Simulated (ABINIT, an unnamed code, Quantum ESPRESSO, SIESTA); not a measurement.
**NbC (Fm-3m, 2 atoms in the cell) computed with different codes at matched settings**

Self-consistent single point.

```yaml
crystal:
  lattice:
    - [0.00000, 2.23500, 2.23500]
    - [2.23500, 0.00000, 2.23500]
    - [2.23500, 2.23500, 0.00000]
  atoms:
    - { symbol: Nb, position: [0.00000, 0.00000, 0.00000] }
    - { symbol: C, position: [0.50000, 0.50000, 0.50000] }
```

Shared settings, as the unnamed code writes them: kpoints.mp_grid.grid = 17 17 17; scf.occupations.method = fermi_dirac; scf.occupations.width = 0.05 eV. Potentials and cutoffs stand in the table.

| code | model | pressure (GPa) | cutoff |
|---|---|---|---|
| Quantum ESPRESSO | PBEsol, SSSP 1.1.2 efficiency (PBE) pseudopotentials | -4.08 | 50 Ry |
| SIESTA | GGA PBEsol, numerical atomic orbitals DZP, PseudoDojo PBEsol standard norm-conserving potentials (rewritten from UPF to PSML) | -0.84 | grid 300 Ry |
| unnamed code | PBEsol, default PAW files made with PBE | -4.44 | default |
| ABINIT | PBEsol, PAW (JTH v2.0 PBE PAW, files made for PBE) | -4.82 | 42 Ry |

On the unnamed code's run: spin polarisation is off.

The spread over the programs that give each value: pressure within 3.98 GPa.

SIESTA uses small atom-centred bases, whose incompleteness enters pressures, forces and empty levels differently from a plane-wave cutoff. The unnamed code's pressure is given at a fixed set of plane waves, as the other plane-wave codes print theirs; with its correction for the finite basis it is -4.21 GPa (the shift of 0.23 GPa shows how far the cutoff is from converged). In the pressure, SIESTA (by 3.60) lies more than 1 GPa from the median of the plane-wave programs.

The starting cell has typed, rounded lattice constants, without a prior relaxation at this level.

Left out of this page: GPAW, Elk and FLEUR (not drawn, or without a comparable value).

Keys are those of the unnamed code.
